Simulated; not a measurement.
## Point defect Si on the Ga site in zinc-blende GaAs

The numbers are results of PBE, PAW (plane waves to 420 eV), not measurements. A 2×2×2 supercell of 64 sites was used; the energies come from a 2×2×2 shifted sampling of its zone. Site at the start: the Ga site. Finite-size correction: monopole term and site-potential alignment. Dielectric constants: PBE linear response of the host. Host gap at this level: 0.16 eV. A cell of this size leaves errors of a few tenths of an eV. Si on the Ga site is a shallow donor, so the neutral cell's extra electron sits in the host's conduction band. The shifted mesh misses that band's minimum at Γ and no band-filling correction is taken, so the neutral cell's E_f of 0.83 eV is far too high and isn't the cost of a neutral donor. Spin–orbit coupling is left out. Each state is the lowest found from its start.

Formation energies E_f are given with the Fermi level at the valence-band maximum. Chemical conditions: As-rich (Δμ(Ga) = -0.70 eV, Δμ(Si) = -0.27 eV, bounded by SiAs2 (Pbam); only phases computed here count, gases as isolated molecules at 0 K). Reference phases: Ga: alpha gallium, Si: silicon.

Charges from +1 to −1 were run; one beyond them could lie lower near a band edge.

```
charge         moment (μB)  largest move off a lattice site (Å)  image correction with alignment (eV)  E_f, As-rich (eV)
------  ------------------  -----------------------------------  ------------------------------------  -----------------
+1      not spin-polarised                                 0.06                                  0.07               0.03
0†                quenched                                 0.06                                  0.00               0.83
−1†     not spin-polarised                                 0.06                                  0.06                  –
```

† Not settled in this cell, so no level is given: charge 0: a level filled in part, level within 0.1 eV of a band edge or past it; charge −1: level within 0.1 eV of a band edge or past it.

Starting moments that weren't kept: charge 0 began with 1 μB and ended with 0.0.
